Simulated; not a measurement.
Consider the following.

```xyz
8
Lattice="3.6631 0.0000 0.0000 -1.8316 3.1723 0.0000 0.0000 0.0000 11.8906" Properties=species:S:1:pos:R:3 pbc="T T T"
Zn     0.0000     2.1149     0.0968
Zn     0.0000     2.1149     5.6677
Zn     1.8316     1.0574     8.8222
Zn     1.8316     1.0574     3.2635
S      0.0000     2.1149     7.9777
S      0.0000     2.1149     2.4083
S      1.8316     1.0574    11.1355
O      1.8316     1.0574     5.2134
```

A single point on ZnO with a change (x(S) = 0.75, 8 atoms, P3m1), its geometry relaxed with PBEsol.

Calculations: unnamed code, PBEsol, PAW, cutoff 420 eV, spin-orbit coupling included. k-mesh 10×10×3 (Γ-centred); smearing 0.05 eV (Fermi–Dirac).

**Question.** What width of the top valence band does the calculation give?

**Answer.** 1.81 eV.

**Question.** What is the computed gap character (in this cell's own zone, which can be folded)?

**Answer.** Direct at Γ.

**Question.** What is the computed electron mass?

**Answer.** 0.12 mₑ along c, 0.20 mₑ across (at Γ).

Single points use the geometry relaxed with PBEsol. Effective masses come from finite differences of ±0.01 Å⁻¹. Stability against distortions was not tested. The cell was made from ZnO by this change: x(S) = 0.75, 8 atoms, P3m1.
